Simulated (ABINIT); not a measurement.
## σxx against uniaxial strain in zinc-blende BN (space group 216): C11 (ABINIT, LDA)

```
CELL_PARAMETERS angstrom
      0.00000     1.79082     1.79082
      1.76395     0.00000     1.79082
      1.76395     1.79082     0.00000
ATOMIC_POSITIONS crystal
  B  0.00000 0.00000 0.00000
  N  0.75000 0.75000 0.75000
```

Method of the run: LDA (PW92), norm-conserving pseudopotentials (PseudoDojo nc-sr-04 LDA standard) (plane waves; ABINIT). Settings: pseudos = [B.upf, N.upf]; ecut = 55 Ha; occopt = 3; tsmear = 0.01 eV; ngkpt = 18 18 18; nshiftk = 1; shiftk = 0 0 0; potentials = PseudoDojo nc-sr-04 LDA standard; nband = 9; kptopt = 1; nstep = 60; toldfe = 1e-09 Ha. The cell above is the first row's. The rows stretch one cube axis (x) by the strain ε and hold the other two. Stress is positive in tension. In all rows fractional positions and the k mesh are held.

```csv
ε (%),σxx (GPa)
-1.5,-12.53
-1.0,-8.30
-0.5,-4.12
0.0,0.01
0.5,4.10
1.0,8.14
1.5,12.14
2.0,?
```

Taking a parabola for σxx over the 7 complete rows: Least squares gives σxx = 0.012 + 8.2221·ε - 0.0919·ε². Residuals (row less fit): -0.002, 0.002, 0.002, -0.002, 0.000, -0.002, 0.002; standard error 0.002 (degrees of freedom: 4). The slope at ε = 0, 8.2221 GPa per cent, gives C11 ≈ 100 × 8.2221 = 822 GPa, for the static lattice.

Estimate the missing σxx (ε = 2.0); what did the run itself give?

σxx = 0.012 + 8.2221 × 2.0 - 0.0919 × 2.0² = 16.089 GPa. The calculation gives 16.09 GPa, which the fit meets to the printed digits. The row lies outside the fitted rows, so this is an extrapolation.

Carrying the step between the two nearest rows on in a straight line would have given 16.14, off by 0.05; series whose last step already gives the withheld value aren't shown. The reference cell has the volume at which an earlier scan in this program and functional put its minimum by a fit. The runs keep the symmetry of the cell, so they don't test it for distortions. The unstrained cell stands at a pressure of -0.01 GPa, and the constants belong to that pressure. By symmetry this strain leaves no force on the atoms; the largest in the rows is 0.000 eV/Å. Cutoffs and mesh are single choices, not tested for convergence of this quantity. Series with a scatter that would blur these digits, or in which a gap closes, are not shown. Strain series were run only where this level's volume lies within 10 % of a first guess from the measured size.
